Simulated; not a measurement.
We consider CaScO3 (model structure, started from the PbTiO3 type, P4mm, No. 99, 5 atoms in the cell), described by LDA (PAW).

Run with plane-wave cutoff 520 eV, 12×12×12 k mesh, Fermi–Dirac smearing 0.05 eV, scalar-relativistic PAW data made under PBE.

Cell (relaxed at this level):

```cif
data_CaO3Sc
_chemical_formula_sum 'Sc1 Ca1 O3'
_space_group_name_H-M_alt 'P4mm'
_space_group_IT_number 99
_space_group_name_Hall 'P 4 -2'
_cell_length_a 3.99015
_cell_length_b 3.99015
_cell_length_c 4.10065
_cell_angle_alpha 90.000
_cell_angle_beta 90.000
_cell_angle_gamma 90.000
loop_
_atom_site_label
_atom_site_type_symbol
_atom_site_symmetry_multiplicity
_atom_site_Wyckoff_symbol
_atom_site_fract_x
_atom_site_fract_y
_atom_site_fract_z
_atom_site_occupancy
Sc1 Sc 1 b 0.50000 0.50000 0.54639 1
Ca1 Ca 1 a 0.00000 0.00000 0.16956 1
O1 O 2 c 0.00000 0.50000 0.47158 1
O2 O 1 b 0.50000 0.50000 0.03108 1
```

**Question.** Predict the bulk modulus B0.

**Answer.** 
- bulk modulus B0: 105 GPa

The run, made without spin polarisation, finds no gap. With Ca²⁺ and Sc³⁺ the O 2p shell is one electron short per formula unit, and a magnetic state, which such a hole can favour, was not tried.

Note: the bulk modulus is −V dP/dV from two relaxed cells at ±2 % in volume; the relaxation could raise the start's symmetry but not lower it, so the cell can be a saddle point.

The computed numbers hold no vibrational or temperature effects.

Cost of the first relaxation on a shared machine, without the two cells at ±2 %: around 14 core-minutes (rough).

A model structure was made by putting elements into a prototype or built by hand; it is no filed structure, need not be a known phase, and can be a saddle point held by its symmetry.
